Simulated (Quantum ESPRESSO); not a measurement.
# One base run on TiO₂ (Pbca, 24 atoms in the cell) and variants with one or two settings moved

```yaml
crystal:
  lattice:
    - [5.24026, 0.00000, 0.00000]
    - [0.00000, 9.35694, 0.00000]
    - [0.00000, 0.00000, 5.55575]
  atoms:
    - { symbol: Ti, position: [0.13791, 0.37103, 0.40258] }
    - { symbol: Ti, position: [0.86209, 0.62897, 0.59742] }
    - { symbol: Ti, position: [0.36209, 0.62897, 0.90258] }
    - { symbol: Ti, position: [0.63791, 0.37103, 0.09742] }
    - { symbol: Ti, position: [0.63791, 0.12897, 0.59742] }
    - { symbol: Ti, position: [0.36209, 0.87103, 0.40258] }
    - { symbol: Ti, position: [0.86209, 0.87103, 0.09742] }
    - { symbol: Ti, position: [0.13791, 0.12897, 0.90258] }
    - { symbol: O, position: [0.46471, 0.26971, 0.38999] }
    - { symbol: O, position: [0.53529, 0.73029, 0.61001] }
    - { symbol: O, position: [0.03529, 0.73029, 0.88999] }
    - { symbol: O, position: [0.96471, 0.26971, 0.11001] }
    - { symbol: O, position: [0.96471, 0.23029, 0.61001] }
    - { symbol: O, position: [0.03529, 0.76971, 0.38999] }
    - { symbol: O, position: [0.53529, 0.76971, 0.11001] }
    - { symbol: O, position: [0.46471, 0.23029, 0.88999] }
    - { symbol: O, position: [0.81663, 0.01048, 0.85119] }
    - { symbol: O, position: [0.18337, 0.98952, 0.14881] }
    - { symbol: O, position: [0.68337, 0.98952, 0.35119] }
    - { symbol: O, position: [0.31663, 0.01048, 0.64881] }
    - { symbol: O, position: [0.31663, 0.48952, 0.14881] }
    - { symbol: O, position: [0.68337, 0.51048, 0.85119] }
    - { symbol: O, position: [0.18337, 0.51048, 0.64881] }
    - { symbol: O, position: [0.81663, 0.48952, 0.35119] }
```

Base run A: PBEsol, GBRV 1.5 ultrasoft (PBESOL) pseudopotentials run with Quantum ESPRESSO, self-consistent single point.

Its settings: ecutwfc = 50 Ry; ecutrho = 400 Ry; occupations = fixed; potentials = {Ti: ti_pbesol_v1.4.uspp.F.UPF, O: o_pbesol_v1.2.uspp.F.UPF}; K_POINTS = automatic 3 2 3 1 1 1; nbnd = 102; conv_thr = 1e-10 Ry.

The starting cell comes from a database of computed structures (which also holds hypothetical and non-ambient phases and stackings), without a prior relaxation at this level. Its lattice was rescaled by a random factor within 2.5 % of one. In the base run, with a pressure of about -13 GPa the cell is away from its equilibrium volume at this level. Another mesh or the band path of this cell gives a smaller gap, so this value is not converged in the mesh.

ΔF is the free energy per atom less that of run A. A dash stands where there is no value to compare (another energy zero or no entropy term, no result, no spin, no clean gap, or a mesh too coarse for one). Absolute energies have different zeros for different potentials, functionals, Hubbard and dispersion terms and are not compared across them.

Runs:
- B: K_POINTS: automatic 3 2 3 1 1 1 → automatic 7 4 7 1 1 1
- C: HUBBARD: default → ortho-atomic; U Ti-3d 3 eV [PBEsol+U]
- D: K_POINTS: automatic 3 2 3 1 1 1 → automatic 2 1 2 0 0 0
- E: lattice scaled by 1.03
- F: nbnd: 102 → 104
- G: nosym: default → true
- H: ecutwfc: 50 Ry → 35 Ry; ecutrho: 400 Ry → 280 Ry
- I: startingwfc: default → random
- J: mixing_ndim: default → 4
- K: diago_full_acc: default → true

| run | ΔF (meV/atom) | pressure (GPa) | largest force (eV/Å) | gap on the mesh (eV) | k-points |
|---|---|---|---|---|---|
| A | 0.00 | -13.38 | 0.395 | 2.580 | 4 |
| B | 0.13 | -13.37 | 0.397 | 2.231 | 32 |
| C | – | -11.00 | 0.389 | 2.904 | 4 |
| D | 3.3 | -13.29 | 0.439 | 2.121 | 4 |
| E | 132.1 | -26.18 | 0.852 | 2.295 | 4 |
| F | 0.00 | -13.38 | 0.395 | 2.580 | 4 |
| G | 0.00 | -13.38 | 0.395 | 2.580 | 9 |
| H | 11.4 | -14.59 | 0.394 | 2.580 | 4 |
| I | 0.00 | -13.38 | 0.395 | 2.580 | 4 |
| J | 0.00 | -13.38 | 0.395 | 2.580 | 4 |
| K | 0.00 | -13.38 | 0.395 | 2.580 | 4 |

Run B against A: The free energy stays essentially unchanged (within 1 meV/atom), the pressure hardly changes (-13.38 to -13.37 GPa), the largest force hardly changes (0.395 to 0.397 eV/Å) and the gap on the mesh goes from 2.580 to 2.231 eV.

Run C against A: The pressure goes from -13.38 to -11.00 GPa, the largest force moves little (0.395 to 0.389 eV/Å) and the gap on the mesh goes from 2.580 to 2.904 eV.

Run H against A: The free energy rises by 11.4 meV/atom, the pressure goes from -13.38 to -14.59 GPa, the largest force hardly changes (0.395 to 0.394 eV/Å) and the gap on the mesh stays at 2.580 eV.
